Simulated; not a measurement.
The parent structure is TiS₃ (space group P2_1/m, No. 11; layered, stacked along the Cartesian z axis).

```cif
data_S6Ti2
_chemical_formula_sum 'Ti2 S6'
_space_group_name_H-M_alt 'P 1'
_space_group_IT_number 1
_cell_length_a 4.90329
_cell_length_b 3.37245
_cell_length_c 8.68320
_cell_angle_alpha 90.000
_cell_angle_beta 97.196
_cell_angle_gamma 90.000
loop_
_space_group_symop_operation_xyz
  'x, y, z'
loop_
_atom_site_label
_atom_site_type_symbol
_atom_site_fract_x
_atom_site_fract_y
_atom_site_fract_z
_atom_site_occupancy
Ti1 Ti 0.28417 0.75000 0.65510 1
Ti2 Ti 0.71583 0.25000 0.34490 1
S1 S 0.88194 0.75000 0.16894 1
S2 S 0.11806 0.25000 0.83106 1
S3 S 0.23794 0.25000 0.44835 1
S4 S 0.76206 0.75000 0.55165 1
S5 S 0.53524 0.25000 0.82509 1
S6 S 0.46476 0.75000 0.17491 1
```

The values are results of PBE-D3(BJ), no spin-orbit coupling, earlier PAW set, not measurements.

For the base:

The volume per atom comes out as 17.81 Å³. The band gap comes out as 0.23 eV. The width of the top valence band comes out as 1.49 eV.

Now apply this change: every Ti is replaced by Hf, then cell and atoms are relaxed.

Question: Estimate the effect on the volume per atom, band gap and width of the top valence band.

Answer: The volume per atom increases by 2.16 Å³ (17.81 Å³ → 19.97 Å³); the band gap increases by 0.80 eV (0.23 eV → 1.03 eV); the width of the top valence band falls by 0.31 eV, from 1.49 eV to 1.18 eV.

With Hf present, leaving out spin-orbit coupling can change the band edges. Whether these cells are dynamically stable was not tested. For HfS3 in this form, whether it has been made was not checked. All final runs are without spin polarisation. The zero or small gap of TiS3 can change with the level of theory.
